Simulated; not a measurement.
How far PBE and r2SCAN part for MoSi2, Pb on a Si site

The reference is a 15-atom supercell of MoSi2 (space group I4/mmm, No. 139; a = 3.2169 Å, c = 7.8730 Å) at its relaxed geometry.

(Cell as relaxed with PBE.)

Levels (PAW): PBE (420 eV, no SOC); r2SCAN (500 eV, scalar-relativistic without spin-orbit coupling).

Each level relaxes its own structure.

Perturbation: one Si atom is replaced by Pb, atoms relaxed at fixed cell, starting from a slightly rattled geometry.

```tsv
quantity	PBE	r2SCAN
pressure	13.4 GPa	___
largest displacement of a host atom from its site in the perfect cell	0.11 Å	___
```

**Question.** Predict the r2SCAN column.

**Answer.** 
- pressure, r2SCAN: 14.2 GPa
- largest displacement of a host atom from its site in the perfect cell, r2SCAN: 0.11 Å

PBE's pressure lies 0.8 GPa below r2SCAN's; the two agree on the largest displacement of a host atom from its site in the perfect cell. Neither level is exact; r2SCAN is the comparison here, not a measurement.

In so small a cell the defect repeats every few ångströms: this is an ordered compound at several per cent, not a dilute defect. A case with no gap was solved on a k-mesh chosen for an insulator, which is coarse for it. The final runs are not spin-polarised.
